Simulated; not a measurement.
Start from SnO in the litharge type structure (space group P4/nmm, No. 129; a = 3.837 Å, c = 4.759 Å; layered, stacked along the Cartesian z axis). Axes: x, y, z lie along a, b, c of the conventional cell.

Level of theory: DFT with PBE-D3(BJ), PAW potentials and a 420 eV plane-wave cutoff, no SOC.

For the base:

```
Property            Value
---------------  --------
Pressure          0.0 GPa
Volume per atom  17.52 Å³
```

The change: compressive biaxial strain of 1.94 % in the plane normal to [001], as in epitaxy on a mismatched substrate; the out-of-plane cell vector and the atoms relax.

Q: How does this affect the pressure?

A: The pressure (mean of the normal stresses, compression positive) goes from zero to 2.3 GPa.

Q: What happens to the volume per atom?

A: The volume per atom falls by 0.48 Å³ (17.52 Å³ → 17.04 Å³).

Stability against distortions was not tested. The final runs are not spin-polarised.
